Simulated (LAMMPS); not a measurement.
System: a symmetric tilt boundary about [001] in Al (fcc), boundary plane (320) of one grain on (3-20) of the other.

Level of theory: classical force field (static), pair style meam, file MoCoNiVFeAlCr_2nn.meam; code LAMMPS.

Starting crystal:

Space group Fm-3m (No. 225); a = b = c = 4.0447 Å, α = β = γ = 90.00°

| atom | site | symmetry | x | y | z |
|---|---|---|---|---|---|
| Al | 4a | m-3m | 0.0000 | 0.0000 | 0.0000 |

Q: What does the simulation give for the excess volume?

A: excess volume: 0.32 Å.
